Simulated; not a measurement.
Band-edge transport in semiconductors and insulators: BaTiO$_{3}$ (Pm-3m) under several functionals (unnamed code without spin-orbit coupling). The PBE cell:

```cif
data_BaO3Ti
_chemical_formula_sum 'Ba1 Ti1 O3'
_space_group_name_H-M_alt 'P 1'
_space_group_IT_number 1
_cell_length_a 4.01925
_cell_length_b 4.01925
_cell_length_c 4.01925
_cell_angle_alpha 90.000
_cell_angle_beta 90.000
_cell_angle_gamma 90.000
loop_
_space_group_symop_operation_xyz
  'x, y, z'
loop_
_atom_site_label
_atom_site_type_symbol
_atom_site_fract_x
_atom_site_fract_y
_atom_site_fract_z
_atom_site_occupancy
Ba1 Ba 0.50000 0.50000 0.50000 1
Ti1 Ti 0.00000 0.00000 0.00000 1
O1 O 0.50000 0.00000 0.00000 1
O2 O 0.00000 0.50000 0.00000 1
O3 O 0.00000 0.00000 0.50000 1
```

```tsv
Functional	cell relaxed with	volume (Å³/atom)	band gap	electron conductivity mass	hole conductivity mass	Seebeck coefficient, n-type 1e19 cm⁻³
PBE	PBE	12.99	1.78 eV	0.71 mₑ	2.0 mₑ	-421 μV/K
r2SCAN	PBEsol	12.51	2.22 eV	0.72 mₑ	1.92 mₑ	-421 μV/K
```

For the band gap, PBE gives 1.78 eV and r2SCAN 2.22 eV: PBE lies 20 % below.

Masses are for dilute carriers at 300 K, harmonic means over directions unless an axis is named. Seebeck coefficients are for the stated density at 300 K, with one relaxation time for all states and whether or not that doping can be reached. Spin-orbit coupling is left out.

BaTiO3 (Pm-3m) is not the form stable at room temperature and pressure; it is a metastable, high-pressure, high- or low-temperature or hypothetical form.
